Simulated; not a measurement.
Subject: the surface energy of the Ru(0001) slab, the mean of its two faces. Reaction: 8 Ru (hcp) → cell A.

A: a slab of Ru (hcp, P6₃/mmc) cut along (0001), 8 atoms, hexagonal cell of 2.72 Å (6.4 Å²), symmetry P-3m1, 14.9 Å thick under 16 Å of vacuum, in-plane vectors held at the crystal's; planes from bottom to top: Ru × 8; all atoms within 0.5 Å of the crystal's sites, so no reconstruction; spin state with PBE: run without spin.

Setting: static, neutral cells (PAW) whose structures rest at the PBE level. The program runs with its PAW set soft_1. Other levels take these structures. The lattices are those relaxed with PBE, so at other levels the solids can be strained, which adds to the spread. A dispersion term was computed only with PBE (D3(BJ)) and r2SCAN (D4), and is taken off here.

Measured surface energy, not of this face alone: 3.04 J/m² (estimated from liquid surface tension; average face; as tabulated in arXiv:1906.07467). It is no value for one ideal face, so it sets the scale and ranks no level.

What do the levels (PBE, LDA, PBEsol, RPBE, r2SCAN) give beside the measured value?


| Functional | computed (J/m²) | computed less measured |
|---|---|---|
| PBE | 2.64 | -0.40 |
| LDA | 3.21 | 0.17 |
| PBEsol | 3.04 | 0.00 |
| RPBE | 2.40 | -0.64 |
| r2SCAN | 2.85 | -0.19 |

The levels span 0.81 J/m², from RPBE (2.40) to LDA (3.21).
